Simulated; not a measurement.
# WSi2, response to strain

The reference is WSi$_{2}$ (space group I4/mmm, No. 139; relaxed with 0.1 eV smearing).

```
CELL_PARAMETERS angstrom
     -1.59264     1.59264     3.88656
      1.59264    -1.59264     3.88656
      1.59264     1.59264    -3.88656
ATOMIC_POSITIONS crystal
  Si 0.66535 0.66535 0.00000
  Si 0.33465 0.33465 0.00000
  W  0.00000 0.00000 0.00000
```

Cartesian axes are those of the cell as printed.

Strains are applied to the cell and any free atomic positions relax.

Level of theory: LDA, no spin-orbit coupling.

Candidates:
(a) tensor shear ε_xz = +2.00 %
(b) tensor shear ε_xz = +0.29 %
(c) tensor shear ε_xz = +1.71 %

Notes on the quantities. energy relative to the base: free energy F.

**Question.** Order them by energy relative to the base, highest first.

**Answer.** (a) tensor shear ε_xz = +2.00 % (+14 meV/atom), (c) tensor shear ε_xz = +1.71 % (+10 meV/atom), (b) tensor shear ε_xz = +0.29 % (+0.3 meV/atom)

Stability against distortions was not tested. All final runs are without spin polarisation.
